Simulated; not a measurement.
Starting geometry of a relaxation of a model of amorphous Si24O51B2, as a machine-learned potential (CHGNet) left it. It is a model cell: composition and starting density were chosen by hand, and all elements were melted together.

```xyz
77
Lattice="10.4764 0.0000 0.0000 0.0000 10.4764 0.0000 0.0000 0.0000 10.4764" Properties=species:S:1:pos:R:3 pbc="T T T"
Si     2.3443     3.4007     9.8377
Si     8.0530     3.7199     6.0371
Si     7.0942     9.0400     9.7317
Si     7.8355     5.6674     8.4541
Si     9.6474     1.3981     6.3427
Si     5.7896     1.2539     9.7201
Si     9.6082     7.9147     8.0742
Si     1.0840     5.7340     1.1400
Si     2.4409     6.9634     3.6826
Si     4.4082     9.9925     6.1907
Si     6.7917     4.3446     3.4858
Si     6.9496     9.5719     2.1170
Si     9.3094    10.0667     3.7426
Si     6.7660     1.4068     7.0108
Si     8.3995     4.8343     0.9819
Si     7.1991     2.2459     1.5164
Si     1.1716     8.5570    10.2247
Si     3.7556     5.0003     7.4446
Si     3.1149     0.5539     0.4222
Si     0.5082     8.3452     5.4099
Si     3.9112     9.5981     3.0158
Si    10.2741     0.2355     1.0071
Si     5.2448     7.4757     8.0156
Si     4.3028     5.1073     5.0926
O      1.4043     7.0803     4.9515
O      3.1702     3.9847     8.5614
O      3.1380     0.3927     6.8688
O      8.3651     1.0323     7.3387
O      5.6630     8.3399     9.3372
O      9.9325     5.4281     1.1522
O      7.8966     4.3538     7.5210
O      5.2108     4.4278     3.9261
O      3.9710     6.4422     8.2396
O      9.5375     3.0003     5.9963
O      9.6746     1.1139    10.2041
O      3.3328     0.3094     2.0481
O      2.8434     8.3518     2.9042
O      8.4808     3.1768     1.0185
O      6.6629     6.6361     7.8324
O      6.8810     2.5838     5.8922
O      2.3885     9.6324    10.2393
O      6.9990     0.1683     9.5875
O      1.4735     7.0628     0.2793
O      5.8655     0.2228     6.3621
O      0.5364     8.4275     8.7283
O      9.3292     6.3370     8.3288
O      7.3752     5.2556     2.2234
O      9.7553     8.1012     6.4542
O      1.1995     1.1365     0.7386
O      1.5320     9.4056     6.0751
O      7.7878     4.6951     4.7504
O      3.1876     2.2016     0.0358
O      4.6923     8.4911     6.8344
O      7.9128     9.2963     3.4051
O      7.6845     5.3148    10.0568
O      4.5560     0.2872    10.1276
O      1.6943     5.9420     2.6416
O     10.4075     8.9119     4.0007
O      1.9199     4.5241     0.4466
O      3.8675     6.4719     4.2997
O      4.0544     9.9639     4.5960
O      8.3479     8.6872     8.7516
O      5.4153     9.2295     2.4893
O      9.2611     0.5758     4.9972
O      0.8948     2.7128     9.3560
O      2.9139     4.7380     6.0001
O      0.7295     1.0554     6.8078
O      9.8141     0.5350     2.5033
O      7.3917     8.6574     0.8286
O      5.8745     1.9896     8.2662
O      7.2896     0.6447     1.7292
O      5.1694     4.9692     6.5168
O      6.0549     2.4191     0.3662
O     10.4596     9.1428     0.7424
O      6.8538     2.7892     3.0028
B      1.7887     0.1586     6.5905
B      0.4258     1.7408    10.1563
```

The numbers are results of PBE, scalar-relativistic without spin-orbit coupling (plane waves to 420 eV, PAW), not measurements. Sampling: the zone centre alone; Fermi-Dirac width 0.02 eV; no spin polarisation. The cell may change its shape at fixed volume.

Neighbours within Si-Si 2.60 Å, Si-O 2.04 Å, Si-B 2.28 Å, O-O 1.58 Å, O-B 1.80 Å, B-B 1.97 Å count as bonded. Two cations that share two anions don't count as bonded, nor two that share one unless they lie closer than Si-Si 2.38 Å, Si-B 2.09 Å, B-B 1.80 Å.

Question: What does the relaxation do?

Answer: The energy falls by 11 meV/atom in 16 steps, and the largest force component goes from 0.63 to 0.014 eV/Å. The calculation finished and met its thresholds. Stress components of up to 0.4 GPa stay. Mean coordination at one set of cut-offs (metal atoms count anions alone where O, N, F or Cl are present): Si 4.04 to 4.04, O 2.02 to 2.02, B 3.00 to 3.00.

Question: Which 6 atoms move most, and how (Å, apart from the cell's own change and a common shift)?

Answer: 
| atom | dx | dy | dz |
|---|---|---|---|
| O31 | 0.29 | 0.15 | -0.20 |
| O54 | -0.32 | 0.11 | 0.13 |
| O58 | -0.31 | -0.17 | -0.03 |
| O50 | -0.06 | 0.05 | -0.33 |
| O55 | 0.11 | -0.29 | -0.12 |
| O63 | -0.22 | -0.09 | -0.16 |
